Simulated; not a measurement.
Start of a relaxation of rock-salt TiN (1 1 1) on zinc-blende BAs (1 1 1) (film strained to the substrate, started from cuts of the bulks and a machine-learned relaxation), prepared with a machine-learned potential:

```
CELL_PARAMETERS angstrom
      5.89040     0.00000    -0.02258
     -2.94520     5.10123     0.00224
      1.37215     0.80457    24.85858
ATOMIC_POSITIONS crystal
  As 0.56401 0.69340 0.03791
  As 0.16820 0.90737 0.04208
  As 0.90955 0.39030 0.04014
  As 0.84208 0.63924 0.15279
  As 0.51402 0.97526 0.15095
  As 0.18066 0.30725 0.14998
  As 0.14713 0.62302 0.26422
  As 0.81428 0.95718 0.26435
  As 0.47893 0.28875 0.26436
  As 0.45107 0.60745 0.37787
  As 0.11543 0.93761 0.37779
  As 0.78051 0.27287 0.37763
  As 0.75145 0.58949 0.49183
  As 0.41982 0.92356 0.49187
  As 0.08376 0.25476 0.48870
  B  0.52216 0.64599 0.12062
  B  0.18576 0.97493 0.12348
  B  0.85456 0.31359 0.12206
  B  0.82001 0.62638 0.23667
  B  0.48914 0.96056 0.23527
  B  0.15557 0.29480 0.23460
  B  0.12472 0.60901 0.34875
  B  0.79211 0.94584 0.34880
  B  0.45457 0.27632 0.34879
  B  0.43151 0.59666 0.46272
  B  0.09164 0.92193 0.46254
  B  0.75550 0.26074 0.46226
  B  0.72696 0.59423 0.57802
  B  0.44574 0.94284 0.57478
  B  0.05857 0.22591 0.57016
  N  0.23170 0.85333 0.60813
  N  0.73710 0.82329 0.60218
  N  0.22967 0.35259 0.60736
  N  0.73249 0.38472 0.60560
  N  0.54243 0.50922 0.70638
  N  0.04007 0.50118 0.70482
  N  0.53585 0.00411 0.70503
  N  0.03854 0.01476 0.70533
  N  0.84520 0.16007 0.80720
  N  0.34432 0.15766 0.80682
  N  0.84379 0.65827 0.80700
  N  0.34440 0.65999 0.80710
  N  0.15049 0.81418 0.90901
  N  0.64624 0.80565 0.90858
  N  0.14571 0.31040 0.90935
  N  0.65086 0.31063 0.90937
  Ti 0.38921 0.67841 0.65446
  Ti 0.89688 0.68689 0.65872
  Ti 0.38976 0.18637 0.65506
  Ti 0.86979 0.17691 0.65188
  Ti 0.69304 0.33215 0.75586
  Ti 0.19233 0.33411 0.75558
  Ti 0.69309 0.83530 0.75578
  Ti 0.19236 0.83325 0.75584
  Ti 0.99562 0.98363 0.85649
  Ti 0.49747 0.98407 0.85668
  Ti 0.99726 0.48588 0.85712
  Ti 0.49713 0.48602 0.85647
  Ti 0.29555 0.63623 0.95709
  Ti 0.80682 0.63649 0.95690
  Ti 0.30744 0.14744 0.95287
  Ti 0.79564 0.12494 0.95561
```

All values below come from PBE (plane waves to 420 eV, PAW). No spin–orbit coupling; the runs are not spin-polarised. Its k-point mesh 5×5×1, Fermi–Dirac width 0.05 eV.

Held fixed: cell quantities a, b, gamma; free forces relaxed under 0.04 eV/Å.

What does it relax into, and how much energy is released?

The energy falls by 1.596 eV, and the end has space group P1.

```
CELL_PARAMETERS angstrom
      5.89010    -0.00005    -0.06281
     -2.94502     5.10126     0.02671
      1.20169     0.82553    24.69942
ATOMIC_POSITIONS crystal
  As 0.56980 0.70132 0.03914
  As 0.17812 0.92157 0.03870
  As 0.89118 0.36490 0.03919
  As 0.84840 0.64402 0.15253
  As 0.51951 0.98054 0.14994
  As 0.18667 0.31112 0.14766
  As 0.15841 0.62709 0.26218
  As 0.82584 0.96255 0.26269
  As 0.49002 0.29320 0.26277
  As 0.46510 0.61007 0.37420
  As 0.13223 0.94251 0.37550
  As 0.79658 0.27701 0.37508
  As 0.76889 0.59296 0.48862
  As 0.44111 0.92216 0.48931
  As 0.10371 0.26050 0.48412
  B  0.53056 0.65521 0.12181
  B  0.18477 0.96962 0.12170
  B  0.85962 0.32405 0.12226
  B  0.82963 0.63144 0.23585
  B  0.49881 0.96681 0.23448
  B  0.16585 0.29784 0.23321
  B  0.13806 0.61356 0.34667
  B  0.80606 0.94934 0.34712
  B  0.46999 0.28005 0.34683
  B  0.44942 0.60089 0.45775
  B  0.11236 0.92551 0.46061
  B  0.77322 0.26356 0.45956
  B  0.70687 0.59294 0.57308
  B  0.45249 0.86669 0.57488
  B  0.09720 0.27232 0.56434
  N  0.25131 0.86028 0.60924
  N  0.65307 0.80148 0.59380
  N  0.20665 0.34316 0.61045
  N  0.71419 0.39615 0.60588
  N  0.53158 0.50699 0.70823
  N  0.02267 0.50183 0.70881
  N  0.52847 0.00557 0.70860
  N  0.02692 0.01250 0.70648
  N  0.83637 0.15710 0.80919
  N  0.33564 0.15686 0.80885
  N  0.83652 0.65729 0.80875
  N  0.33660 0.65691 0.80893
  N  0.14742 0.81007 0.90905
  N  0.64262 0.80249 0.90990
  N  0.14226 0.30821 0.90989
  N  0.64994 0.30819 0.90969
  Ti 0.36483 0.67175 0.66325
  Ti 0.88860 0.68536 0.66060
  Ti 0.37961 0.17859 0.65910
  Ti 0.85662 0.19260 0.65730
  Ti 0.68121 0.33145 0.75736
  Ti 0.17999 0.33099 0.75714
  Ti 0.68350 0.83450 0.75737
  Ti 0.18307 0.83253 0.75667
  Ti 0.98987 0.98085 0.85941
  Ti 0.49193 0.98132 0.85924
  Ti 0.99139 0.48275 0.85994
  Ti 0.49086 0.48269 0.86021
  Ti 0.29264 0.63243 0.95976
  Ti 0.80684 0.63359 0.95991
  Ti 0.30514 0.13963 0.95225
  Ti 0.79888 0.12793 0.95661
```
